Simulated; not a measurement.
Take NbN in the rock salt structure (space group Fm-3m, No. 225; a = 4.412 Å; relaxed with 0.1 eV smearing) as the base. Axes: x, y, z lie along the cube axes.

Computed with r2SCAN (plane waves to 500 eV, PAW, scalar-relativistic without spin-orbit coupling), earlier PAW set.

For the base:

- Pressure: 0.0 GPa

Perturbation: uniaxial strain ε_yy = +1.13 %, all other strain components held at zero; the atoms relax in the strained cell.

Estimate the effect on the pressure.

The pressure (mean of the normal stresses, compression positive) goes from zero to -3.4 GPa.

Predict the new energy relative to the base.

The energy increases by 2.8 meV/atom.

Stability against distortions was not tested. All final runs are without spin polarisation.

The program is a first-principles code.
